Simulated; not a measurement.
# ZnGeP2, response to strain

Take ZnGeP$_{2}$ in the chalcopyrite structure (space group I-42d, No. 122; a = 5.3740 Å, c = 10.6255 Å) as the base. Axes: x, y, z lie along a, b, c of the conventional cell.

Strains are applied to the cell and any free atomic positions relax.

Level of theory: LDA (PAW; 420 eV plane waves; no SOC).

Notes on the quantities. energy relative to the base: free energy F.

```json
[
 {"variant": "base", "band gap": "1.00 eV", "electron mass": "–", "hole mass": "0.099 mₑ along c, 0.32 mₑ across (at Γ)", "smallest direct gap": "1.18 eV", "energy relative to the base": "0 meV/atom"},
 {"variant": "uniaxial strain ε_xx = +0.75 %", "band gap": "0.99 eV", "electron mass": "0.96 mₑ along y, 0.26 mₑ across (off the special points)", "hole mass": "0.096 mₑ along z, 0.32 mₑ across (at Γ)", "smallest direct gap": "1.16 eV", "energy relative to the base": "+0.5 meV/atom"},
 {"variant": "uniaxial strain ε_xx = +1.50 %", "band gap": "0.97 eV", "electron mass": "0.96 mₑ along y, 0.26 mₑ across (off the special points)", "hole mass": "0.093 mₑ along z, 0.32 mₑ across (at Γ)", "smallest direct gap": "1.15 eV", "energy relative to the base": "+1.9 meV/atom"},
 {"variant": "uniaxial strain ε_xx = +2.25 %", "band gap": "0.95 eV", "electron mass": "0.96 mₑ along y, 0.27 mₑ across (off the special points)", "hole mass": "0.090 mₑ along z, 0.33 mₑ across (at Γ)", "smallest direct gap": "1.14 eV", "energy relative to the base": "+4.1 meV/atom"},
 {"variant": "uniaxial strain ε_xx = +3.00 %", "band gap": "0.94 eV", "electron mass": "0.96 mₑ along y, 0.27 mₑ across (off the special points)", "hole mass": "0.086 mₑ along z, 0.33 mₑ across (at Γ)", "smallest direct gap": "1.12 eV", "energy relative to the base": "+7.3 meV/atom"}
]
```

Effective masses come from finite differences of ±0.01 Å⁻¹. No phonon test of stability was made. k-point labels follow each cell's own Brillouin zone.
